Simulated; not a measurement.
A structure of Hf-slab on MoSe2 (a run towards one local minimum of the spacing) (MoSe2 trigonal-prismatic (1H); layers strained to one cell) off equilibrium:

```yaml
crystal:
  lattice:
    - [5.68508, 0.00000, 0.00000]
    - [-2.84254, 4.92342, 0.00000]
    - [0.00000, 0.00000, 31.74000]
  atoms:
    - { symbol: Se, position: [0.33333, 0.00000, 0.28355] }
    - { symbol: Se, position: [0.66667, 0.66667, 0.28355] }
    - { symbol: Se, position: [0.00000, 0.33333, 0.28355] }
    - { symbol: Mo, position: [0.33333, 0.33333, 0.33617] }
    - { symbol: Mo, position: [0.66667, 0.00000, 0.33617] }
    - { symbol: Mo, position: [0.00000, 0.66667, 0.33617] }
    - { symbol: Se, position: [0.33333, 0.00000, 0.38878] }
    - { symbol: Se, position: [0.66667, 0.66667, 0.38878] }
    - { symbol: Se, position: [0.00000, 0.33333, 0.38878] }
    - { symbol: Hf, position: [0.33333, 0.33333, 0.48015] }
    - { symbol: Hf, position: [0.66667, 0.00000, 0.48015] }
    - { symbol: Hf, position: [0.00000, 0.66667, 0.48015] }
    - { symbol: Hf, position: [0.33333, 0.00000, 0.55892] }
    - { symbol: Hf, position: [0.66667, 0.66667, 0.55892] }
    - { symbol: Hf, position: [0.00000, 0.33333, 0.55892] }
    - { symbol: Hf, position: [0.33333, 0.33333, 0.63768] }
    - { symbol: Hf, position: [0.66667, 0.00000, 0.63768] }
    - { symbol: Hf, position: [0.00000, 0.66667, 0.63768] }
    - { symbol: Hf, position: [0.33333, 0.00000, 0.71645] }
    - { symbol: Hf, position: [0.66667, 0.66667, 0.71645] }
    - { symbol: Hf, position: [0.00000, 0.33333, 0.71645] }
```

Computed with PBE+D3(BJ) (plane waves to 420 eV, PAW). Spin–orbit coupling is left out; the runs are not spin-polarised. Its k-point mesh 9×9×1, Fermi–Dirac width 0.05 eV. A dipole correction is on.

Problem. What forces act on the atoms (eV/Å, in the order given)?

Solution. 
```csv
atom,Fx,Fy,Fz
Se1,0.000,0.000,-0.161
Se2,0.000,0.000,-0.161
Se3,0.000,0.000,-0.161
Mo4,0.000,0.000,-0.140
Mo5,0.000,0.000,-0.140
Mo6,0.000,0.000,-0.140
Se7,0.000,0.000,0.984
Se8,0.000,0.000,0.984
Se9,0.000,0.000,0.984
Hf10,0.000,0.000,0.098
Hf11,0.000,0.000,0.098
Hf12,0.000,0.000,0.098
Hf13,0.000,0.000,-0.872
Hf14,0.000,0.000,-0.872
Hf15,0.000,0.000,-0.872
Hf16,0.000,0.000,0.891
Hf17,0.000,0.000,0.891
Hf18,0.000,0.000,0.891
Hf19,0.000,0.000,-0.800
Hf20,0.000,0.000,-0.800
Hf21,0.000,0.000,-0.800
```
